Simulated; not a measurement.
Data:

```
CELL_PARAMETERS angstrom
      0.03989     3.29934     3.24139
      3.29934     0.03989     3.24139
      3.33923     3.33923     0.00000
ATOMIC_POSITIONS crystal
  Sn 0.00235 0.00235 0.99765
  Sn 0.24765 0.24765 0.25235
```

All values below come from PBEsol, rigid bands (plane waves, PAW, scalar-relativistic). Condition of this run: uniaxial stress along [110] of -1 GPa (compression positive) (the target of the relaxation). How the cell was made: cell and atoms relaxed with PBEsol, then loaded as said.

Is this a good metal at this level?

No. No gap is resolved, and few carriers conduct, as in a semimetal or a zero-gap semiconductor. N(E_F) = 0.138 states/eV a cell at 300 K and the Drude plasma energy along the Cartesian x axis is 1.34 eV, against 9 to 13 eV for Cu, Ag and Al at such levels. Both values for this cell are rough, since the 12 × 12 × 12 k-mesh is coarse for so small a Fermi surface.

Spin-orbit coupling is left out; it can open or close a small gap.
